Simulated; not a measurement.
The reference is CsPbCl3 in the cubic perovskite structure (space group Pm-3m, No. 221).

```yaml
crystal:
  lattice:
    - [5.73561, 0.00000, 0.00000]
    - [0.00000, 5.73561, 0.00000]
    - [0.00000, 0.00000, 5.73561]
  atoms:
    - { symbol: Cs, position: [0.00000, 0.00000, 0.00000] }
    - { symbol: Pb, position: [0.50000, 0.50000, 0.50000] }
    - { symbol: Cl, position: [0.50000, 0.00000, 0.50000] }
    - { symbol: Cl, position: [0.00000, 0.50000, 0.50000] }
    - { symbol: Cl, position: [0.50000, 0.50000, 0.00000] }
```

Cartesian axes are those of the cell as printed.

Method: PBE, without spin-orbit coupling.

Before the change:

- Pressure = 0.00 GPa

Now apply this change: tensile biaxial strain of 0.50 % in the plane normal to [111], as in epitaxy on a mismatched substrate; the out-of-plane cell vector and the atoms relax.

Q: What does the calculation give for the out-of-plane strain after the change?

A: The out-of-plane strain is -0.64 %.

Q: Predict the new pressure.

A: The pressure (mean of the normal stresses, compression positive) goes from zero to -0.08 GPa.

Stability against distortions was not tested. Many cubic perovskites are stable only at high temperature; tilts and polar distortions were not tested. This is not the structure that CsPbCl3 has at room temperature and ambient pressure.
